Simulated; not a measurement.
The parent structure is PbTiO₃ (space group P4mm, No. 99; a = 3.8604 Å, c = 4.2601 Å). Axes: x, y, z lie along a, b, c of the conventional cell.

One thing is altered: uniaxial strain ε_xx = −3.93 %, all other strain components held at zero; the atoms relax in the strained cell.

Levels (PAW): PBEsol (420 eV, without spin-orbit coupling); r2SCAN (500 eV, spin-orbit coupling left out).

The geometry is relaxed with PBEsol.

```
Item                           Value
--------------------------  --------
PBEsol band gap              1.58 eV
PBEsol pressure             6.40 GPa
PBEsol smallest direct gap   2.41 eV
```

Task: Predict the band gap, pressure and smallest direct gap from r2SCAN.

Result: The band gap increases by 0.35 eV to 1.93 eV; the pressure grows by 2.403 GPa to 8.81 GPa; the smallest direct gap grows by 0.38 eV (2.41 eV → 2.79 eV).

Single points use the geometry relaxed with PBEsol. Their cutoffs differ, which shifts pressures a little. Spin-orbit coupling, missing from the scalar runs, can matter with Pb. No phonon test of stability was made. The final runs are not spin-polarised.
